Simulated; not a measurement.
The reference is HgS (space group P3_221, No. 154; a = 4.140 Å, c = 9.409 Å; made of chains).

Levels (PAW, earlier PAW set): PBEsol (420 eV, no spin-orbit coupling); HSE06 (420 eV, no spin-orbit coupling).

Its gap is 1.23 eV with PBEsol and 2.11 eV with HSE06.

Modification: every lattice vector is stretched by 4.10 %, atoms relaxed at fixed cell.

With PBEsol the gap becomes 1.68 eV.

If the HSE06 correction stayed the same, what would the HSE06 gap be, and what does the HSE06 run give?

A rigid correction of +0.88 eV gives 2.56 eV. The HSE06 run gives 2.68 eV, so the correction itself changes by +0.12 eV.

Single points use the geometry relaxed with PBEsol. The hybrid gap comes from the SCF mesh plus the semilocal run's edge points and a few special points and is an upper bound. Spin-orbit coupling, missing from the scalar runs, can matter with Hg. The cells carry an imposed strain or load. No phonon test of stability was made. No dispersion term is included in the PBEsol runs.
